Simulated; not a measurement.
Results of PBEsol (plane waves, PAW) for wurtzite ZnTe (metastable phase).

Run with plane-wave cutoff 520 eV, 12×12×6 k mesh (along the axes of the cell as run), Fermi–Dirac smearing 0.01 eV, scalar-relativistic PAW data made under PBE.

Properties against volume:

Shape and atoms are relaxed at each volume.

| V (Å³/atom) | P (GPa) | direct gap at Γ (eV) | c (Å) | a (Å) |
|---|---|---|---|---|
| 26.788 | 2.24 | 1.467 | 6.956 | 4.218 |
| 27.346 | 1.06 | 1.367 | 7.000 | 4.248 |
| 27.904 | 0.00 | 1.272 | 7.042 | 4.278 |
| 28.462 | -0.95 | 1.177 | 7.089 | 4.306 |
| 29.020 | -1.79 | 1.090 | 7.129 | 4.336 |

A straight line through the gaps at Γ against ln V gives a volume deformation potential dE_g(Γ)/d ln V of -4.7 eV: the gap at Γ widens under compression.

Spin–orbit coupling is not included; with these elements it can move the gap by several tenths of an eV or more.

The program is a code for electronic structure.
